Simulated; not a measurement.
**RhSi with two functionals, isotropic strain −4.14 %**

Start from RhSi (space group Pnma, No. 62; a = 5.5827 Å, b = 3.1058 Å, c = 6.4203 Å; a cell from a computed database, its experimental status unchecked).

(Cell as relaxed with PBE.)

Levels (PAW): PBE (420 eV, spin-orbit coupling left out); PBEsol (420 eV, spin-orbit coupling left out).

Each level relaxes its own structure.

```csv
base,PBE,PBEsol
volume per atom,13.92 Å³,13.49 Å³
band gap,zero,zero
```

Perturbation: the cell is scaled by 0.9586 in all directions, atoms relaxed at fixed cell.

```tsv
quantity	PBE	PBEsol
pressure (mean of the normal stresses, compression positive)	34.8 GPa	___
energy relative to the base (free energy F)	+159 meV/atom	___
largest internal atomic displacement	0.032 Å	___
band gap	zero	___
```

Problem. What does PBEsol give?

Solution. 
- pressure (mean of the normal stresses, compression positive), PBEsol: 38.2 GPa
- energy relative to the base (free energy F), PBEsol: +170 meV/atom
- largest internal atomic displacement, PBEsol: 0.030 Å
- band gap, PBEsol: zero

PBE's pressure lies 3.4 GPa below PBEsol's; PBE's energy relative to the base lies 11 meV/atom below PBEsol's; the two agree on the band gap. Neither level is exact; PBEsol is the comparison here, not a measurement.

Stability against distortions was not tested. All final runs are without spin polarisation. A zero or small gap of RhSi can be the functional's error rather than a property of the material.
